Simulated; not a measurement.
CdS in the wurtzite type, held in plane at the (0001) lattices named and relaxed along the normal at PBE; tensile side. Left out are strains over 5 %, unequal in-plane strains and gaps under 0.1 eV.

Methods: PBE (plane waves to 420 eV, PAW); HSE06 with spin-orbit coupling (plane waves to 420 eV, PAW). Geometries and values that name no level are of the first. Values not marked SOC have no spin–orbit coupling; PBE gaps are too small against experiment. HSE06 ran on meshes of its own (6×6×3); its edges and gaps are taken over the mesh and over extra points off it, mostly where PBE has its edges.

```tsv
in-plane lattice of	in-plane strain (%)	HSE06+SOC gap (eV)
CdSe -3 %	1.310	2.06
CdS +2 %	2.000	withheld
CdSe -2 %	2.360	2.01
CdS +3 %	3.000	1.98
CdSe	4.440	1.91
```

Task: Fit y = a + b x to the rows shown by least squares, with x the second column and y the third, and predict the withheld row.

Result: The fit gives a = 2.123 and b = -0.0479, with a root-mean-square miss of 0.000 on the rows shown. At x = 2.000 it predicts 2.03; the run gives 2.03, a miss of 0.00.
